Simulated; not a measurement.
Base system: BeS in the zinc blende structure (space group F-43m, No. 216).

```
CELL_PARAMETERS angstrom
      0.00000     2.43806     2.43806
      2.43806     0.00000     2.43806
      2.43806     2.43806     0.00000
ATOMIC_POSITIONS crystal
  Be 0.00000 0.00000 0.00000
  S  0.25000 0.25000 0.25000
```

Cartesian axes are those of the cell as printed.

Computed with PBE, no spin-orbit coupling.

Before the change:

The smallest direct gap comes out as 5.61 eV and the band gap is 3.15 eV.

The change: biaxial strain −0.83 %, plane normal [111], relaxed out of plane (Cartesian); in-plane vectors clamped, the third vector and the atoms free.

Q: What happens to the smallest direct gap, out-of-plane strain, in-plane stress, band gap and energy relative to the base?

A: The smallest direct gap shrinks by 0.13 eV to 5.48 eV; the out-of-plane strain amounts to +0.31 %; the mean in-plane stress (compression positive) amounts to +1.9 GPa; the band gap decreases by 0.061 eV to 3.08 eV; the energy rises by 1.4 meV/atom.

Whether these cells are dynamically stable was not tested.
